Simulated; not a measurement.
A self-consistent single point of SrCo2P2 (I4mm, 5 atoms in the cell) with the unnamed code.

Level of theory: PBEsol, default PAW files made with PBE (plane waves; the unnamed code).

The change in words: lattice scaled by 0.98; kpoints.mp_grid.grid: 8 8 8 → 9 9 9; scf.occupations.width: 0.1 eV → 0.05 eV. Reference geometry:
```
Sr(CoP)2
1.0
   -1.89158     1.89158     5.71491
    1.89158    -1.89158     5.71491
    1.89158     1.89158    -5.71491
Sr Co P
1 2 2
Direct
  0.00438   0.00438   0.00000
  0.75000   0.25000   0.50000
  0.25000   0.75000   0.50000
  0.65404   0.65404   0.00000
  0.34596   0.34596   0.00000
```
Moments meant for the start (each program seeds them in its own way; μB, in the order of the atoms Sr Co Co P P): 0.0 3.0 3.0 0.0 0.0.

Reference input (self-consistent single point, DFT, PBEsol, plane waves, default PAW files made with PBE): basis.ecutwfc = 420 eV; kpoints.mp_grid.grid = 8 8 8; hamiltonian.xc = pbesol; hamiltonian.pseudopotentials = {kind: paw} (the program's default PAW files); magnetization.spin_polarized = true; scf.occupations.method = fermi_dirac; scf.occupations.width = 0.1 eV. This run's input differs from it in these lines:

Unnamed-code input:
```diff
@@ -2,11 +2,11 @@
   lattice:
-    - [-1.891578, 1.891578, 5.714914]
-    - [1.891578, -1.891578, 5.714914]
-    - [1.891578, 1.891578, -5.714914]
+    - [-1.853746, 1.853746, 5.600616]
+    - [1.853746, -1.853746, 5.600616]
+    - [1.853746, 1.853746, -5.600616]
   atoms:
-    - { symbol: Sr, position_ang: [0.000000, -0.000000, 0.050005] }
-    - { symbol: Co, position_ang: [0.000000, 1.891578, 2.857457], spin: 3.0 }
-    - { symbol: Co, position_ang: [1.891578, 0.000000, 2.857457], spin: 3.0 }
-    - { symbol: P, position_ang: [0.000000, -0.000000, 7.475565] }
-    - { symbol: P, position_ang: [0.000000, -0.000000, 3.954263] }
+    - { symbol: Sr, position_ang: [-0.000000, 0.000000, 0.049005] }
+    - { symbol: Co, position_ang: [0.000000, 1.853746, 2.800308], spin: 3.0 }
+    - { symbol: Co, position_ang: [1.853746, 0.000000, 2.800308], spin: 3.0 }
+    - { symbol: P, position_ang: [-0.000000, 0.000000, 7.326054] }
+    - { symbol: P, position_ang: [0.000000, -0.000000, 3.875178] }
 basis:
@@ -15,3 +15,3 @@
   mp_grid:
-    grid: [8, 8, 8]
+    grid: [9, 9, 9]
 hamiltonian:
@@ -25,3 +25,3 @@
     method: fermi_dirac
-    width: 0.1
+    width: 0.05
 output:
```

Output, abridged:

```
SCF iter   1: F=—  HF=-15169.881775 eV  |F-HF|=—  |Δ(HF+E_count)|=         —  Δρ=3.04e-1 (↑3.04e-1 ↓7.79e-2)  dr2=3.54e1  dr2_m=2.46e1  M=0.521 μB ∫|m|=1.111 μB  β_m=0.30  ethr=3.10e-3  ⟨swp⟩=8.9  Hψ=28483  notcnv=0
Mixer restart at iter 1: flushing history
all-band conjugate gradients solve this SCF's bands
preconditioner: auto → Kerker (q_TF=auto, 2.572 Å⁻¹)
spin=Collinear: Kerker preconditioning applied to the charge; magnetization (m = ρ↑ − ρ↓) channel mixes plain (no charge-response kernel on spin).
   [... lines left out ...]
SCF iter  12: F=—  HF=-15162.729861 eV  |F-HF|=—  |Δ(HF+E_count)|=   1.67e-8  Δρ=1.18e-6 (↑8.03e-7 ↓1.18e-6)  dr2=2.45e-9  dr2_m=4.28e-10  M=0.756 μB ∫|m|=0.817 μB  β_m=0.96  ethr=2.97e-10  ⟨swp⟩=2.0  Hψ=6641  notcnv=0  defer=310
SCF iter  13: F=-15162.729861 eV  HF=-15162.729861 eV  |F-HF|=6.15e-9  |Δ(HF+E_count)|=  5.09e-10  Δρ=1.73e-6 (↑1.73e-6 ↓1.41e-6)  dr2=6.81e-9  dr2_m=2.05e-11  M=0.756 μB ∫|m|=0.817 μB  ethr=4.54e-12  ⟨swp⟩=9.9  Hψ=21029  notcnv=0
SCF 1 converged in 13 iterations: F = -15162.729861 eV  dr2 = 6.81e-9
Magnetization: 0.7560 μB (27.3780 up, 26.6220 down)
Absolute magnetization: 0.8175 μB (∫|ρ↑−ρ↓|, with the PAW one-centre terms)
Spin contamination: 0.0213 ħ² per cell (⟨S²⟩ above its minimum at these occupations)
Per-site moments (μB) at R_I (Å): [(0.006230939590930579, 1.2836093361725274), (0.36433259476429897, 0.8839173115238586), (0.36433259476429875, 0.8839173115238586), (0.002489406845343493, 0.8839173115238586), (0.002530781111148385, 0.8839173115238586)]
Free energy (F): -15162.729861 eV
Internal energy: -15162.703482 eV  (E = F + TS)
E sigma→0 (E₀):  -15162.716671 eV
Entropy (-TS):   -0.026379 eV (-5.276 meV/atom)
Fermi energy:    13.314831 eV
--- Forces (eV/Å), atoms counted from 1 ---
  atom   1  Sr     0.00000000     0.00000000    -0.26091803
   [... lines left out ...]
  atom   5  P     -0.00000000     0.00000000     1.18634683
--- Stress (GPa, compression-positive) ---
        6.639820       0.000000       0.000000
        0.000000       6.639820      -0.000000
        0.000000      -0.000000       6.414069
  P = ⅓ Tr σ = 6.5646 GPa (65.646 kbar)
  The stress holds the Pulay correction. Without it, at fixed plane waves, as pw.x and ABINIT print it: P = 6.4900 GPa
```

The run converged in 13 iterations. Against the reference run the free energy goes up by 21.5 meV/atom, the pressure goes from -1.69 to 6.56 GPa, the largest force goes from 0.409 to 1.186 eV/Å and the size of the net moment hardly changes (0.16 to 0.15 μB/atom).

The starting cell comes from a database of computed structures (which also holds hypothetical and non-ambient phases and stackings), without a prior relaxation at this level. Its lattice was rescaled by up to half a per cent. One atom was moved a little off its site on purpose. For this run, on top of that: lattice scaled by 0.98. The moments shrank to a small part of their start, a low-spin state that need not be the lowest. With a pressure of about 7 GPa the cell is away from its equilibrium volume at this level. Forces in this geometry exceed 1 eV/Å. The unnamed code's pressure includes its estimate of the finite-basis (Pulay) stress.

Cost on one core of a shared machine: roughly 50 s.
